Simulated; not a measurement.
Base system: HgTe in the zinc blende structure (space group F-43m, No. 216; a = 6.651 Å).

All numbers come from PBE (PAW; 420 eV plane waves; no spin-orbit coupling).

For the base:

```
Quantity    Value
--------  -------
Pressure  0.0 GPa
Band gap     zero
```

The change: the cell is scaled by 1.0050 in all directions, atoms relaxed at fixed cell.

Task: What happens to the pressure?

Result: The pressure goes from zero to -0.5 GPa.

Task: Estimate the effect on the band gap.

Result: The band gap remains zero.

Task: How does this affect the energy relative to the base?

Result: The energy increases by 0.9 meV/atom.

With Hg and Te present, leaving out spin-orbit coupling can change the band edges. The cells carry an imposed strain or load. Stability against distortions was not tested. The final runs are not spin-polarised. The zero gap is a property of zinc blende HgTe: it is a semimetal with inverted bands, whose highest filled and lowest empty levels touch at Γ by symmetry, and uniform scaling keeps that symmetry.
